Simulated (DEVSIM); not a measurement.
System: Cr/ZrO2/p-In0.53Ga0.47As capacitor, at 300 K.

| layer (left to right) | material | thickness (nm) | Na (cm⁻³) |
|---|---|---|---|
| 1 | ZrO2 | 2.10 | - |
| 2 | In0.53Ga0.47As | 880 | 4.1e17 |

Metal gate on the left, work function 4.5 eV. Fixed charge at the semiconductor interface 4.7e10 cm⁻² (in units of +e); no interface traps.

This is a model device: material constants are rounded textbook-type values typed into the input, and sizes, dopings and lifetimes were drawn at random. Values at 300 K; Nc and Nv go as T^1.5, mobilities as T to minus their exponent, the gap by Varshni's rule with the affinity fixed.

| parameter | ZrO2 | In0.53Ga0.47As |
|---|---|---|
| gap (eV) | 5.7 | 0.74 |
| affinity (eV) | 2.6 | 4.51 |
| permittivity | 25 | 13.9 |
| Nc (cm⁻³) | - | 2.1e17 |
| Nv (cm⁻³) | - | 7.7e18 |
| Varshni α (eV/K) | - | 0.00035 |
| Varshni β (K) | - | 190 |

DEVSIM, 1D Poisson equation in equilibrium, Boltzmann statistics, complete ionisation; no quantum confinement or tunnelling. Metal contacts follow the ideal Schottky-Mott rule: no Fermi-level pinning, no interface dipoles.

The temperature was swept, all else fixed.

| temperature (K) | minimum of the low-frequency capacitance (μF/cm²) | flat-band voltage (V) |
|---|---|---|
| 250 | 0.256 | -0.71 |
| 300 | 0.269 | -0.67 |
| 350 | [?] | -0.64 |
| 400 | 0.301 | -0.60 |
| 450 | 0.321 | -0.57 |
| 500 | 0.348 | -0.53 |

Q: What belongs in the gaps?

A: 
- 350, minimum of the low-frequency capacitance (μF/cm²): 0.285
